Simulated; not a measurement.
We consider AuBr (I4₁/amd, No. 141, 8 atoms in the cell; start mp-570140; a measured phase of this formula has another space group), described by LDA (plane waves, PAW).

Settings: plane-wave cutoff 500 eV, 8×8×8 k mesh, gaussian smearing 0.02 eV, scalar-relativistic PAW data made under PBE.

Cell (relaxed at this level):

```
AuBr
1.0
   -3.41621     3.41621     4.41821
    3.41621    -3.41621     4.41821
    3.41621     3.41621    -4.41821
Au Br
4 4
Direct
  0.87500   0.62500   0.75000
  0.37500   0.12500   0.25000
  0.87500   0.12500   0.25000
  0.87500   0.12500   0.75000
  0.43574   0.93574   0.50000
  0.68574   0.68574   0.00000
  0.31426   0.31426   0.00000
  0.06426   0.56426   0.50000
```

Estimate the band gap that the calculation returns.


band gap: 1.20 eV (on the SCF k mesh)

Note: the relaxation could not lower the start's symmetry, so the cell can be a saddle point above a distorted one.

Spin–orbit coupling is not included; with these elements it can move the gap by several tenths of an eV or more.

The computed numbers hold no vibrational or temperature effects.

A start named mp-… is a Materials Project structure, which need not be a measured phase.
